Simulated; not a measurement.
Start of a relaxation of (ZnS)6/(CdS)14 wurtzite (0001) superlattice on ZnS (ZnS held in this type, which need not be the stable form):

```xyz
40
Lattice="3.8449 0.0000 0.0000 -1.9225 3.3298 0.0000 0.0000 0.0000 69.6051" Properties=species:S:1:pos:R:3 pbc="T T T"
Zn     0.0000     2.2199     0.0000
S      0.0000     2.2199     2.3704
Zn     1.9225     1.1099     3.1521
S      1.9225     1.1099     5.5224
Zn     0.0000     2.2199     6.3041
S      0.0000     2.2199     8.6745
Zn     1.9225     1.1099     9.4562
S      1.9225     1.1099    11.8266
Zn     0.0000     2.2199    12.6083
S      0.0000     2.2199    14.9787
Zn     1.9225     1.1099    15.7604
S      1.9225     1.1099    18.1307
Cd     0.0000     2.2199    19.0287
S      0.0000     2.2199    21.7516
Cd     1.9225     1.1099    22.6496
S      1.9225     1.1099    25.3725
Cd     0.0000     2.2199    26.2705
S      0.0000     2.2199    28.9934
Cd     1.9225     1.1099    29.8914
S      1.9225     1.1099    32.6144
Cd     0.0000     2.2199    33.5123
S      0.0000     2.2199    36.2353
Cd     1.9225     1.1099    37.1332
S      1.9225     1.1099    39.8562
Cd     0.0000     2.2199    40.7542
S      0.0000     2.2199    43.4771
Cd     1.9225     1.1099    44.3751
S      1.9225     1.1099    47.0980
Cd     0.0000     2.2199    47.9960
S      0.0000     2.2199    50.7189
Cd     1.9225     1.1099    51.6169
S      1.9225     1.1099    54.3398
Cd     0.0000     2.2199    55.2378
S      0.0000     2.2199    57.9607
Cd     1.9225     1.1099    58.8587
S      1.9225     1.1099    61.5816
Cd     0.0000     2.2199    62.4796
S      0.0000     2.2199    65.2025
Cd     1.9225     1.1099    66.1005
S      1.9225     1.1099    68.8234
```

The numbers are results of PBE (plane waves to 420 eV, PAW), not measurements. No spin–orbit coupling. Its k-point mesh 9×9×1, Fermi–Dirac width 0.01 eV.

Held fixed: cell quantities a, b, angles; free forces relaxed under 0.02 eV/Å.

Task: What does it relax into, and how much energy is released?

Result: The energy falls by 2.284 eV, and the end has space group P3m1, which the start had and the run cannot lower.

```xyz
40
Lattice="3.8449 0.0000 0.0000 -1.9225 3.3298 0.0000 0.0000 0.0000 70.1815" Properties=species:S:1:pos:R:3 pbc="T T T"
Zn     0.0000     2.2199     0.0229
S      0.0000     2.2199     2.3608
Zn     1.9225     1.1099     3.1773
S      1.9225     1.1099     5.5161
Zn     0.0000     2.2199     6.3329
S      0.0000     2.2199     8.6709
Zn     1.9225     1.1099     9.4876
S      1.9225     1.1099    11.8256
Zn     0.0000     2.2199    12.6432
S      0.0000     2.2199    14.9817
Zn     1.9225     1.1099    15.7928
S      1.9225     1.1099    18.1198
Cd     0.0000     2.2199    19.2619
S      0.0000     2.2199    21.7734
Cd     1.9225     1.1099    22.9219
S      1.9225     1.1099    25.4344
Cd     0.0000     2.2199    26.5832
S      0.0000     2.2199    29.0959
Cd     1.9225     1.1099    30.2447
S      1.9225     1.1099    32.7575
Cd     0.0000     2.2199    33.9063
S      0.0000     2.2199    36.4192
Cd     1.9225     1.1099    37.5679
S      1.9225     1.1099    40.0807
Cd     0.0000     2.2199    41.2293
S      0.0000     2.2199    43.7422
Cd     1.9225     1.1099    44.8907
S      1.9225     1.1099    47.4035
Cd     0.0000     2.2199    48.5520
S      0.0000     2.2199    51.0648
Cd     1.9225     1.1099    52.2133
S      1.9225     1.1099    54.7260
Cd     0.0000     2.2199    55.8745
S      0.0000     2.2199    58.3872
Cd     1.9225     1.1099    59.5356
S      1.9225     1.1099    62.0484
Cd     0.0000     2.2199    63.1968
S      0.0000     2.2199    65.7102
Cd     1.9225     1.1099    66.8600
S      1.9225     1.1099    69.3862
```
